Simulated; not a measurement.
A structure of (MgS)6/(KF)6 rock salt (001) superlattice on KF off equilibrium:

```xyz
24
Lattice="3.8325 0.0000 0.0000 0.0000 3.8325 0.0000 0.0000 0.0000 31.5510" Properties=species:S:1:pos:R:3 pbc="T T T"
Mg     0.0000     0.0000     0.0000
S      1.9163     1.9163     0.0000
Mg     1.9163     1.9163     2.5485
S      0.0000     0.0000     2.5485
Mg     0.0000     0.0000     5.0970
S      1.9163     1.9163     5.0970
Mg     1.9163     1.9163     7.6455
S      0.0000     0.0000     7.6455
Mg     0.0000     0.0000    10.1940
S      1.9163     1.9163    10.1940
Mg     1.9163     1.9163    12.7425
S      0.0000     0.0000    12.7425
K      0.0000     0.0000    15.3718
F      1.9163     1.9163    15.3718
K      1.9163     1.9163    18.0817
F      0.0000     0.0000    18.0817
K      0.0000     0.0000    20.7918
F      1.9163     1.9163    20.7918
K      1.9163     1.9163    23.5018
F      0.0000     0.0000    23.5018
K      0.0000     0.0000    26.2117
F      1.9163     1.9163    26.2117
K      1.9163     1.9163    28.9217
F      0.0000     0.0000    28.9217
```

Computed with PBE (plane waves to 420 eV, PAW). No spin–orbit coupling. Its k-point mesh 6×6×1, Fermi–Dirac width 0.01 eV.

Task: What forces act on the atoms (eV/Å, in the order given), and what is the pressure?

Result: 
| atom | Fx | Fy | Fz |
|---|---|---|---|
| Mg1 | 0.000 | 0.000 | -0.128 |
| S2 | 0.000 | 0.000 | 1.356 |
| Mg3 | 0.000 | 0.000 | -0.071 |
| S4 | 0.000 | 0.000 | -0.059 |
| Mg5 | 0.000 | 0.000 | 0.005 |
| S6 | 0.000 | 0.000 | 0.006 |
| Mg7 | 0.000 | 0.000 | -0.005 |
| S8 | 0.000 | 0.000 | -0.006 |
| Mg9 | 0.000 | 0.000 | 0.071 |
| S10 | 0.000 | 0.000 | 0.059 |
| Mg11 | 0.000 | 0.000 | 0.128 |
| S12 | 0.000 | 0.000 | -1.356 |
| K13 | 0.000 | 0.000 | 1.766 |
| F14 | 0.000 | 0.000 | -0.646 |
| K15 | 0.000 | 0.000 | 0.014 |
| F16 | 0.000 | 0.000 | 0.050 |
| K17 | 0.000 | 0.000 | -0.001 |
| F18 | 0.000 | 0.000 | -0.004 |
| K19 | 0.000 | 0.000 | 0.001 |
| F20 | 0.000 | 0.000 | 0.004 |
| K21 | 0.000 | 0.000 | -0.014 |
| F22 | 0.000 | 0.000 | -0.050 |
| K23 | 0.000 | 0.000 | -1.766 |
| F24 | 0.000 | 0.000 | 0.646 |

Pressure: -0.82 GPa.
